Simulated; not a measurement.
Input and output of a self-consistent single point for a (100) slab of N2 (cut from a parent of space group no. 136; 8 atoms in the cell) (unnamed code).

Computed with PBEsol, default PAW files made with PBE (plane waves; the unnamed code).

```yaml
crystal:
  lattice:
    - [4.10448, 0.00000, 0.00000]
    - [0.00000, 5.37264, 0.00000]
    - [0.00000, 0.00000, 20.94249]
  atoms:
    - { symbol: N, position: [0.90428, 0.00000, 0.43224] }
    - { symbol: N, position: [0.09572, 0.00000, 0.46976] }
    - { symbol: N, position: [0.40428, 0.50000, 0.37177] }
    - { symbol: N, position: [0.59572, 0.50000, 0.33425] }
    - { symbol: N, position: [0.90428, 0.00000, 0.62823] }
    - { symbol: N, position: [0.09572, 0.00000, 0.66575] }
    - { symbol: N, position: [0.40428, 0.50000, 0.56775] }
    - { symbol: N, position: [0.59572, 0.50000, 0.53024] }
```

Reference input (self-consistent single point, DFT, PBEsol, plane waves, default PAW files made with PBE): basis.ecutwfc = 30.9 Ry; kpoints.mp_grid.grid = 6 4 1; hamiltonian.xc = pbesol; hamiltonian.pseudopotentials = {kind: paw} (the program's default PAW files); scf.occupations.method = fermi_dirac; scf.occupations.width = 0.0037 Ry. This run's input differs from it in these lines:

Unnamed-code input:
```diff
@@ -15,3 +15,3 @@
 basis:
-  ecutwfc: 30.9 Ry
+  ecutwfc: 46.3 Ry
 kpoints:
```

Output, abridged:

```
SCF iter   1: F=—  HF=-3027.803650 eV  |F-HF|=—  |Δ(HF+E_count)|=         —  Δρ=4.35e-3  dr2=8.01e-2  ethr=1.77e-3  ⟨swp⟩=5.3  Hψ=1495  notcnv=0
all-band conjugate gradients solve this SCF's bands
preconditioner: auto → Resta (q_TF=auto, 1.815 Å⁻¹)
SCF iter   2: F=—  HF=-3027.813163 eV  |F-HF|=—  |Δ(HF+E_count)|=   9.51e-3  Δρ=1.35e-3  dr2=7.41e-3  ethr=2.00e-4  ⟨swp⟩=2.2  Hψ=641  notcnv=0  defer=42
   [... lines left out ...]
SCF iter   5: F=—  HF=-3027.824642 eV  |F-HF|=—  |Δ(HF+E_count)|=   3.31e-4  Δρ=5.66e-5  dr2=8.80e-6  ethr=2.14e-6  ⟨swp⟩=2.0  Hψ=510  notcnv=0  defer=42
SCF iter   6: F=—  HF=-3027.824669 eV  |F-HF|=—  |Δ(HF+E_count)|=   2.73e-5  Δρ=3.52e-5  dr2=5.81e-6  ethr=2.20e-8  ⟨swp⟩=2.0  Hψ=561  notcnv=0  defer=42
SCF iter   7: F=—  HF=-3027.824668 eV  |F-HF|=—  |Δ(HF+E_count)|=   5.66e-7  Δρ=9.56e-6  dr2=2.23e-7  ethr=1.45e-8  ⟨swp⟩=2.2  Hψ=506  notcnv=0  defer=42
SCF iter   8: F=-3027.824669 eV  HF=-3027.824669 eV  |F-HF|=1.07e-7  |Δ(HF+E_count)|=   8.41e-7  Δρ=2.83e-6  dr2=1.32e-8  ethr=2.50e-10  ⟨swp⟩=9.1  Hψ=1508  notcnv=0
SCF 1 converged in 8 iterations: F = -3027.824669 eV  dr2 = 1.32e-8
Free energy (F): -3027.824669 eV
Internal energy: -3027.824669 eV  (E = F + TS)
E sigma→0 (E₀):  -3027.824669 eV
Fermi energy:    -4.697090 eV
--- Forces (eV/Å), atoms counted from 1 ---
  atom   1  N      1.14224049    -0.00000000     1.13200496
  atom   2  N     -1.14103755     0.00000000    -1.14174574
  atom   3  N      1.13354244     0.00000000    -1.14668165
  atom   4  N     -1.13477230     0.00000000     1.11489812
  atom   5  N      1.13354244     0.00000000     1.14668165
  atom   6  N     -1.13477230     0.00000000    -1.11489812
  atom   7  N      1.14224049    -0.00000000    -1.13200496
  atom   8  N     -1.14103755     0.00000000     1.14174574
--- Stress (GPa, compression-positive) ---
       -1.145290       0.000000       0.000000
        0.000000       0.089957       0.000000
        0.000000       0.000000      -1.161561
  P = ⅓ Tr σ = -0.7390 GPa (-7.390 kbar)
  The stress holds the Pulay correction. Without it, at fixed plane waves, as pw.x and ABINIT print it: P = -0.7463 GPa
```

The run converged in 8 iterations. Against the reference run the free energy goes down by 6.1 meV/atom, the largest force goes from 1.589 to 1.614 eV/Å and the gap on the mesh hardly changes (7.107 to 7.106 eV).

The starting cell comes from a database of computed structures (which also holds hypothetical and non-ambient phases and stackings), without a prior relaxation at this level. The slab is cut from that crystal, and its faces are unrelaxed. Its lattice was rescaled by up to half a per cent. Spin polarisation is off, which suits closed-shell N2 molecules, all left whole by the cut; a gap of a slab can lie between surface states. Forces in this geometry exceed 1 eV/Å.
